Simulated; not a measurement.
**One structure in several materials: armchair ribbon, bare edges, edge moments started opposed**

All values below come from PBE (plane waves to 420 eV, PAW).

Model cells with vacuum, each cut from its own PBE crystal and relaxed in the symmetry of the start. Spin was allowed only where a name says so.

The ribbons are 1.11 to 1.16 nm wide. In all four the starting moments died away, so the gaps belong to non-magnetic ribbons, not to antiferromagnetic edges. Gaps are read on a mesh of 5 k-points along the ribbon.

Spin-orbit coupling is left out.

```json
[
 {"material": "WSe2 (2H monolayer), spin-polarised, net moment 0.0 μB", "gap (eV)": "0.48"},
 {"material": "MoS2 (2H monolayer), spin-polarised, net moment 0.0 μB", "gap (eV)": "0.55"},
 {"material": "WS2 (2H monolayer), spin-polarised, net moment 0.0 μB", "gap (eV)": "___"},
 {"material": "MoSe2 (2H monolayer), spin-polarised, net moment 0.0 μB", "gap (eV)": "___"}
]
```

Problem. Some entries are withheld; supply them.

Solution. 
- WS2 (2H monolayer), spin-polarised, net moment 0.0 μB, gap (eV): 0.47
- MoSe2 (2H monolayer), spin-polarised, net moment 0.0 μB, gap (eV): 0.44
